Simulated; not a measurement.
Take PbTiO3 in the cubic perovskite structure (space group Pm-3m, No. 221; a = 3.935 Å) as the base.

Calculations: r2SCAN/PAW, no spin-orbit coupling.

For the base:

| Quantity | Result |
|---|---|
| Gap between the host's bands | 1.92 eV |
| Gap character | indirect, X → Γ |

The change: hole doping at 3.0×10^21 cm⁻³ (0.183 per cell), with a uniform compensating background at fixed cell and a 300 K Fermi–Dirac width.

**Question.** Predict the new gap between the host's bands.

**Answer.** The gap between the host's bands grows by 0.04 eV (1.92 eV → 1.96 eV).

**Question.** What happens to the Fermi level from band edge?

**Answer.** The Fermi level relative to the doped band's edge (positive inside the band; to 0.05 eV) amounts to +0.45 eV.

**Question.** How does this affect the gap character?

**Answer.** The gap character is still indirect, X → Γ.

Charged cell with a jellium background: band edges are those of the host's band count, energies are not comparable with the neutral cell, and many-body gap narrowing is missing. Spin-orbit coupling, missing from the scalar runs, can matter with Pb. Whether these cells are dynamically stable was not tested. The final runs are not spin-polarised. Many cubic perovskites are stable only at high temperature; tilts and polar distortions were not tested. This is not the structure that PbTiO3 has at room temperature and ambient pressure.
